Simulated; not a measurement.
## A computed series for NaF: pressure series

The parent structure is NaF in the rock salt structure (space group Fm-3m, No. 225; a = 4.702 Å).

Cell and atoms are relaxed at each pressure.

Levels (PAW): PBE (420 eV, no SOC); r2SCAN (500 eV, no SOC).

The base cell above is that of PBE; each level relaxes its own structures.

```tsv
case	lattice parameter a, PBE	lattice parameter a, r2SCAN
pressure −2 GPa	4.780 Å	4.657 Å
pressure −1 GPa	4.738 Å	4.624 Å
pressure 0.9 GPa	4.671 Å	4.570 Å
pressure 2.1 GPa	4.635 Å	4.540 Å
pressure 4.5 GPa	4.573 Å	4.488 Å
pressure 9 GPa	4.480 Å	4.408 Å
pressure 15 GPa	4.386 Å	4.326 Å
pressure 22.5 GPa	4.296 Å	4.245 Å
pressure 30 GPa	4.224 Å	4.180 Å
```

PBE lies above r2SCAN in every row, by 0.044 Å to 0.123 Å. They put the cases in the same order.

Load acts through the strain it causes; cell and atoms are relaxed under it. Stability against distortions was not tested. Competing high-pressure phases were not computed.
